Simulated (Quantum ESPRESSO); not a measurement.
# A self-consistent single point of La7Ir3 (P6_3mc, 20 atoms in the cell) with Quantum ESPRESSO

Method of the run: PBEsol, GBRV 1.5 ultrasoft (PBESOL) pseudopotentials (plane waves; Quantum ESPRESSO).

The input file:

```fortran
&control
  calculation = 'scf'
  prefix = 'la7ir3'
  outdir = './out'
  pseudo_dir = './'
  tprnfor = .true.
  tstress = .true.
/
&system
  ibrav = 0
  nat = 20
  ntyp = 2
  ecutwfc = 40
  ecutrho = 320
  occupations = 'smearing'
  smearing = 'cold'
  degauss = 0.0073499
/
&electrons
  conv_thr = 1e-10
  mixing_beta = 0.7
/
ATOMIC_SPECIES
La   138.9055  la_pbesol_v1.uspp.F.UPF
Ir   192.2170  ir_pbesol_v1.2.uspp.F.UPF
ATOMIC_POSITIONS angstrom
La    0.00000000    5.93728538    3.02843204
La    5.14183996    2.96864269    6.26836704
La   -3.20562871    7.78805597    1.61970831
La    1.93621126    1.11787209    4.85964330
La    0.00000000    2.23574418    1.61970831
La    8.34746867    1.11787209    4.85964330
La    3.20562871    7.78805597    1.61970831
La    5.14183996    6.67018388    4.85964330
La    3.19025461    4.09539102    2.85140199
La   -1.95158536    4.81053704    6.09133699
La    5.14183996    0.71514602    2.85140199
La    1.95158536    4.81053704    6.09133699
La    7.09342532    4.09539102    2.85140199
La    0.00000000    8.19078204    6.09133699
Ir    7.37041624    1.68197357    1.21802116
Ir    2.22857628    7.22395449    4.45795616
Ir    5.14183996    5.54198091    1.21802116
Ir   -2.22857628    7.22395449    4.45795616
Ir    2.91326369    1.68197357    1.21802116
Ir    0.00000000    3.36394715    4.45795616
K_POINTS automatic
2 2 3  0 0 0
CELL_PARAMETERS bohr
  19.43333862     0.00000000     0.00000000
  -9.71666931    16.82976492     0.00000000
   0.00000000     0.00000000    12.24517962
```

Log, with long lists cut:

```
     Message from routine setup:
     using ibrav=0 with symmetry is DISCOURAGED, use correct ibrav instead
     G-vector sticks info
     --------------------
     sticks:   dense  smooth     PW     G-vecs:    dense   smooth      PW
     Sum        8341    4177   1135               386949   136789   19303

     bravais-lattice index     =            0
     lattice parameter (alat)  =      19.4333  a.u.
     unit-cell volume          =    4004.8903 (a.u.)^3
     number of atoms/cell      =           20
     number of atomic types    =            2
     number of electrons       =       244.00
     number of Kohn-Sham states=          146
     kinetic-energy cutoff     =      40.0000  Ry
     charge density cutoff     =     320.0000  Ry
     scf convergence threshold =      1.0E-10
     mixing beta               =       0.7000
     number of iterations used =            8  plain     mixing
     Exchange-correlation= SLA  PW   PSX  PSC
                           (   1   4  10   8   0   0   0)

     crystal axes: (cart. coord. in units of alat)
               a(1) = (   1.000000   0.000000   0.000000 )
               a(2) = (  -0.500000   0.866025   0.000000 )
               a(3) = (   0.000000   0.000000   0.630112 )

     reciprocal axes: (cart. coord. in units 2 pi/alat)
               b(1) = (  1.000000  0.577350 -0.000000 )
               b(2) = (  0.000000  1.154701  0.000000 )
               b(3) = (  0.000000 -0.000000  1.587019 )

     ./la_pbesol_v1.uspp.F.UPF
     Pseudo is Ultrasoft + core correction, Zval = 11.0
     Using radial grid of  995 points,  8 beta functions with:
     Q(r) pseudized with  8 coefficients,  rinner =    1.700   1.700   1.700
                                                       1.700   1.700   1.700
                                                       1.700

     ./ir_pbesol_v1.2.uspp.F.UPF
     Pseudo is Ultrasoft + core correction, Zval = 15.0
   [... lines left out ...]
        15        Ir     tau(  15) = (   0.7167100   0.1635576   0.1184421  )
        16        Ir     tau(  16) = (   0.2167100   0.7024678   0.4334981  )
        17        Ir     tau(  17) = (   0.5000000   0.5389103   0.1184421  )
        18        Ir     tau(  18) = (  -0.2167100   0.7024678   0.4334981  )
        19        Ir     tau(  19) = (   0.2832900   0.1635576   0.1184421  )
        20        Ir     tau(  20) = (   0.0000000   0.3271151   0.4334981  )

     number of k points=     4  Marzari-Vanderbilt smearing, width (Ry)=  0.0073
                       cart. coord. in units 2pi/alat
        k(    1) = (   0.0000000   0.0000000   0.0000000), wk =   0.1666667
        k(    2) = (   0.0000000   0.0000000   0.5290065), wk =   0.3333333
        k(    3) = (   0.0000000  -0.5773503   0.0000000), wk =   0.5000000
        k(    4) = (   0.0000000  -0.5773503   0.5290065), wk =   1.0000000

     Dense  grid:   386949 G-vectors     FFT dimensions: ( 120, 120,  72)

     Smooth grid:   136789 G-vectors     FFT dimensions: (  80,  80,  50)

     Initial potential from superposition of free atoms

     starting charge     240.5884, renormalised to     244.0000

     negative rho (up, down):  3.230E+00 0.000E+00
     Self-consistent Calculation

     iteration #  1     ecut=    40.00 Ry     beta= 0.70
     Davidson diagonalization with overlap
     ethr =  1.00E-02,  avg # of iterations =  2.0

     negative rho (up, down):  2.421E+00 0.000E+00

     total energy              =   -2513.87642802 Ry
     estimated scf accuracy    <      11.20452648 Ry

     iteration #  2     ecut=    40.00 Ry     beta= 0.70
     Davidson diagonalization with overlap
     ethr =  4.59E-03,  avg # of iterations =  4.8

     negative rho (up, down):  2.635E+00 0.000E+00

     total energy              =   -2516.10372667 Ry
     estimated scf accuracy    <      54.67708686 Ry

     iteration #  3     ecut=    40.00 Ry     beta= 0.70
     Davidson diagonalization with overlap
     ethr =  4.59E-03,  avg # of iterations =  4.8

     negative rho (up, down):  2.672E+00 0.000E+00

     total energy              =   -2520.30023652 Ry
     estimated scf accuracy    <       9.43083688 Ry

   [... 15 blocks of this kind left out ...]

     iteration # 19     ecut=    40.00 Ry     beta= 0.70
     Davidson diagonalization with overlap
     ethr =  1.52E-13,  avg # of iterations =  6.8

     negative rho (up, down):  2.660E+00 0.000E+00

     total energy              =   -2521.35161466 Ry
     estimated scf accuracy    <          1.2E-10 Ry

     iteration # 20     ecut=    40.00 Ry     beta= 0.70
     Davidson diagonalization with overlap
     ethr =  1.00E-13,  avg # of iterations =  2.0

     negative rho (up, down):  2.660E+00 0.000E+00
     End of self-consistent calculation

          k = 0.0000 0.0000 0.0000 ( 17119 PWs)   bands (ev):

   -35.2832 -35.2828 -35.2821 -35.2821 -35.2820 -35.2820 -35.2339 -35.2339
   -35.2337 -35.2337 -35.2336 -35.2332 -35.2048 -35.2044 -35.2044 -35.2043
   -35.2042 -35.2042 -19.5782 -19.4962 -19.4962 -19.4642 -19.4556 -19.4556
   [... 16 lines left out ...]

          k = 0.0000 0.0000 0.5290 ( 17118 PWs)   bands (ev):

   -35.2831 -35.2830 -35.2821 -35.2821 -35.2820 -35.2820 -35.2339 -35.2339
   -35.2338 -35.2338 -35.2335 -35.2333 -35.2047 -35.2044 -35.2043 -35.2043
   -35.2042 -35.2042 -19.5409 -19.4680 -19.4679 -19.4679 -19.4481 -19.4481
   [... 16 lines left out ...]

   [... 2 blocks of this kind left out ...]

     the Fermi energy is    13.0581 ev

!    total energy              =   -2521.35161466 Ry
     estimated scf accuracy    <          2.2E-11 Ry
     smearing contrib. (-TS)   =       0.00144943 Ry
     internal energy E=F+TS    =   -2521.35306409 Ry

     The total energy is F=E-TS. E is the sum of the following terms:
     one-electron contribution =    -456.48583931 Ry
     hartree contribution      =     355.65589445 Ry
     xc contribution           =    -985.51485646 Ry
     ewald contribution        =   -1435.00826277 Ry

     convergence has been achieved in  20 iterations

     negative rho (up, down):  2.660E+00 0.000E+00

     Forces acting on atoms (cartesian axes, Ry/au):

     atom    1 type  1   force =     0.00000000   -0.00000000    0.01691697
     atom    2 type  1   force =    -0.00000000    0.00000000    0.01691697
     atom    3 type  1   force =     0.00208101   -0.00120147    0.00168627
     atom    4 type  1   force =     0.00208101    0.00120147    0.00168627
     atom    5 type  1   force =     0.00000000    0.00240294    0.00168627
     atom    6 type  1   force =    -0.00208101    0.00120147    0.00168627
     atom    7 type  1   force =    -0.00208101   -0.00120147    0.00168627
     atom    8 type  1   force =    -0.00000000   -0.00240294    0.00168627
     atom    9 type  1   force =     0.00129733   -0.00074901   -0.00820561
     atom   10 type  1   force =     0.00129733    0.00074901   -0.00820561
     atom   11 type  1   force =     0.00000000    0.00149802   -0.00820561
     atom   12 type  1   force =    -0.00129733    0.00074901   -0.00820561
     atom   13 type  1   force =    -0.00129733   -0.00074901   -0.00820561
     atom   14 type  1   force =     0.00000000   -0.00149802   -0.00820561
     atom   15 type  2   force =    -0.00001867    0.00001078    0.00088035
     atom   16 type  2   force =    -0.00001867   -0.00001078    0.00088035
     atom   17 type  2   force =     0.00000000   -0.00002156    0.00088035
     atom   18 type  2   force =     0.00001867   -0.00001078    0.00088035
     atom   19 type  2   force =     0.00001867    0.00001078    0.00088035
     atom   20 type  2   force =    -0.00000000    0.00002156    0.00088035

     Total force =     0.032345     Total SCF correction =     0.000009

     negative rho (up, down):  2.660E+00 0.000E+00
          total   stress  (Ry/bohr**3)                   (kbar)     P=      -32.05
  -0.00022059   0.00000000   0.00000000          -32.45        0.00        0.00
   0.00000000  -0.00022059   0.00000000            0.00      -32.45        0.00
   0.00000000   0.00000000  -0.00021236            0.00        0.00      -31.24

   JOB DONE.
```

The run converged in 20 iterations.

The starting cell comes from a database of computed structures (which also holds hypothetical and non-ambient phases and stackings), without a prior relaxation at this level. Spin polarisation is off. With a pressure of about -3 GPa the cell is away from its equilibrium volume at this level.

Cost on one core of a shared machine: roughly 20 min.
